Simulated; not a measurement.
Start from HfO2 in the fluorite structure (space group Fm-3m, No. 225; a = 5.0976 Å). Axes: x, y, z lie along the cube axes.

Perturbation: uniaxial stress, 2 GPa tension along x; all other stress components relax to zero.

Levels (PAW): PBE (420 eV, no spin-orbit coupling); PBE+SOC (420 eV, noncollinear with spin-orbit coupling).

The geometry is relaxed with PBE.

| Quantity | Value |
|---|---|
| PBE electron mass | 1.2 mₑ along k, 0.74 mₑ across (at X) |
| PBE width of the top valence band | 1.83 eV |
| PBE band gap | 3.72 eV |

With PBE+SOC at the same geometry, the electron mass becomes 1.2 mₑ along k, 0.75 mₑ across (at X) (PBE: 1.2 mₑ along k, 0.74 mₑ across (at X)); the width of the top valence band drops by 0.115 eV to 1.71 eV; the band gap stays essentially unchanged (3.73 eV against 3.72 eV with PBE).

Single points use the geometry relaxed with PBE. Differences between runs with and without spin-orbit coupling are approximate. Spin-orbit coupling, missing from the scalar runs, can matter with Hf. Load acts through the strain it causes; cell and atoms are relaxed under it. Effective masses come from finite differences of ±0.01 Å⁻¹. Along k means along the line from Γ to the band edge. Stability under load was not tested beyond the relaxation. This is not the structure that HfO2 has at room temperature and ambient pressure.
